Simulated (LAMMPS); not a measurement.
Atomistic model of a straight 1/2<110> screw dislocation in ZnSe (zinc blende), in a cylinder of radius 90 Å (4914 atoms, line period 4.01 Å) whose rim holds the anisotropic elastic field, partials started 4 glide steps apart, in the glide set.

Model: classical force field (static), pair style sw, file CdTeZnSeHgS0.sw, run in LAMMPS.

Burgers vector length 4.009 Å; C11, C12, C44 = 92, 47, 30 GPa.

```
Property                                                                                                  Value
------------------------------------------------------------------------------------  -------------------------
energy factor K of E = K b²/(4π) ln(r/b) + E_core, from anisotropic elasticity                         26.1 GPa
core energy at radius b                                                                               0.56 eV/Å
shear stress for lasting glide (core moved over 1.5 glide steps), on the glide plane  between 2470 and 2760 MPa
shear stress of a first short jump of the core                                                   about 2000 MPa
cost                                                                                   roughly 2.6 core-minutes
```

Potential: file CdTeZnSeHgS0.sw of the LAMMPS distribution; its header cites Zhou, Ward, Martin, van Swol, Cruz-Campa, and D. Zubia, Phys. Rev. B, 88, 085309 (2013).

Caution: a held rim pushes back on a moving core: stresses under about 20 MPa are upper bounds. Caution: potentials that reach first neighbours alone give the stacking fault next to no energy, so partial spacings and core energies hang on the start. Caution: the species at the cores follow from the construction and aren't recorded. Caution: a line period of one Burgers vector keeps the cores from the reconstructions that double the period.

```
r (Å)  energy within r (eV/Å)
-----  ----------------------
3.000                  0.0261
3.430                  0.0424
3.930                  0.0464
4.490                  0.0521
5.140                  0.1044
5.870                  0.3156
6.720                  0.4915
7.690                  0.5442
8.790                  0.6107
10.06                  0.6967
11.50                  0.7473
13.16                  0.7826
15.05                  0.8190
17.21                  0.8524
19.69                  0.8864
22.52                  0.9146
25.76                  0.9459
29.47                  0.9742
33.71                    1.00
38.55                    1.03
44.10                    1.06
50.44                    1.09
57.70                    1.12
66.00                    1.15
```
